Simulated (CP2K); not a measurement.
# Several settings converged on CdTe (R3m, 2 atoms in the cell)

```yaml
crystal:
  lattice:
    - [4.59580, 0.00000, 0.00000]
    - [2.29790, 3.98008, 0.00000]
    - [2.29790, 1.32669, 3.75245]
  atoms:
    - { symbol: Cd, position: [0.00444, 0.00444, 0.00444] }
    - { symbol: Te, position: [0.25000, 0.25000, 0.25000] }
```

Base method: PBE, GPW, DZVP-MOLOPT-SR-GTH basis, GTH-PBE potentials (GTH_POTENTIALS) in CP2K.

Base settings: CUTOFF = 500 Ry; REL_CUTOFF = 50 Ry; SMEAR/METHOD = FERMI_DIRAC; ELECTRONIC_TEMPERATURE = 580.23 K; KPOINTS/SCHEME = MONKHORST-PACK 3 3 3; XC_FUNCTIONAL = PBE; Cd/BASIS_SET = DZVP-MOLOPT-SR-GTH; Cd/POTENTIAL = GTH-PBE-q12; Te/BASIS_SET = DZVP-MOLOPT-SR-GTH; Te/POTENTIAL = GTH-PBE-q6.

**The cutoff of the density grid**

The mesh stays at the base's, so the ladder's end is converged at best in this setting alone.

Only quantities that move along the ladder and can be compared are tabulated.

| CUTOFF | largest difference of a force vector from the last step's (eV/Å) |
|---|---|
| 180 Ry | 0.015 |
| 220 Ry | 0.001 |
| 280 Ry | 0.001 |
| 350 Ry | 0.000 |
| 450 Ry | 0.000 |
| 500 Ry | 0.000 |
| 600 Ry | 0.000 |
| 750 Ry | 0.000 |
| 1200 Ry | 0.000 |

Coarsest CUTOFF that holds the forces within 0.01 eV/Å of the last step, with all finer ones: 220 Ry; the step before is off by 0.015 eV/Å.

**The setting basis**

Level: DFT PBE, GPW, GTH-PBE potentials, taken from GTH_POTENTIALS for the MOLOPT-SR-GTH sets and from POTENTIAL_UZH for the MOLOPT-PBE-GTH sets.

Moved along: Cd/BASIS_SET, Te/BASIS_SET.

The second cell is the first with its lattice scaled by 0.98.

The mesh stays at the base's, so the ladder's end is converged at best in this setting alone.

The sets are ordered by size and need not be nested.

Only quantities that move along the ladder and can be compared are tabulated.

| basis (functions) | energy of the compressed cell less the first (meV/atom) | pressure (GPa) | largest difference of a force vector from the last step's (eV/Å) | gap on the mesh (eV) |
|---|---|---|---|---|
| SZV-MOLOPT-SR-GTH (13) | 89.28 | 5.20 | 0.111 | 1.063 |
| DZVP-MOLOPT-PBE-GTH-q12; DZVP-MOLOPT-PBE-GTH-q6 (38) | 64.23 | 3.42 | 0.014 | 0.639 |
| DZVP-MOLOPT-SR-GTH (38) | 68.16 | 3.75 | 0.015 | 0.762 |
| TZVP-MOLOPT-PBE-GTH-q12; TZVP-MOLOPT-PBE-GTH-q6 (51) | 65.59 | 3.56 | 0.008 | 0.686 |
| TZVP-MOLOPT-SR-GTH (51) | 65.37 | 3.55 | 0.007 | 0.670 |
| TZV2P-MOLOPT-SR-GTH (63) | 64.67 | 3.50 | 0.007 | 0.668 |
| TZV2P-MOLOPT-PBE-GTH-q12; TZV2P-MOLOPT-PBE-GTH-q6 (70) | 63.52 | 3.41 | 0.000 | 0.682 |

Coarsest basis (functions) that holds the gap on the mesh within 0.05 eV of the last step, with all finer ones: TZVP-MOLOPT-PBE-GTH-q12; TZVP-MOLOPT-PBE-GTH-q6 (51); the step before is off by 0.080 eV.

Coarsest basis (functions) that holds the energy of the compressed cell less the first within 1 meV/atom: not settled: the last two steps still differ by 1.2 meV/atom, over half the tolerance, so the ladder does not show it.

Two neighbours can agree and both be off: TZVP-MOLOPT-PBE-GTH-q12; TZVP-MOLOPT-PBE-GTH-q6 (51) and TZVP-MOLOPT-SR-GTH (51) differ by 0.22 meV/atom in the energy of the compressed cell less the first, yet both lie about 2 meV/atom from the last step.

**The setting rel cutoff**

The second cell is the first with its lattice scaled by 0.98.

The mesh stays at the base's, so the ladder's end is converged at best in this setting alone.

Only quantities that move along the ladder and can be compared are tabulated.

```tsv
REL_CUTOFF	free energy less the last step's (meV/atom)	energy of the compressed cell less the first (meV/atom)	pressure (GPa)	largest difference of a force vector from the last step's (eV/Å)
20 Ry	-3.50	69.40	3.87	0.006
30 Ry	0.08	68.19	3.76	0.008
40 Ry	0.14	68.11	3.75	0.001
50 Ry	0.01	68.16	3.75	0.000
100 Ry	0.00	68.16	3.75	0.000
```

Coarsest REL_CUTOFF that holds the pressure within 0.1 GPa of the last step, with all finer ones: 30 Ry; the step before is off by 0.12 GPa.

Coarsest REL_CUTOFF that holds the free energy within 0.5 meV/atom of the last step, with all finer ones: 30 Ry; the step before is off by 3.5 meV/atom.

Coarsest REL_CUTOFF that holds the forces within 0.005 eV/Å of the last step, with all finer ones: 40 Ry; the step before is off by 0.008 eV/Å.

On the base run: the starting cell has typed, rounded lattice constants, without a prior relaxation at this level. Its lattice was rescaled by up to half a per cent. One atom was moved a little off its site on purpose. Spin-orbit coupling is off. Values carry the incompleteness of an atom-centred basis. In the base run, with a pressure of about 4 GPa the cell is away from its equilibrium volume at this level.

Left out of this page: 1 run of the series unsound by tests on forces, stress, charge or solver warnings; 2 runs of the series outside the window shown, repeating another row's setting, or not comparable.
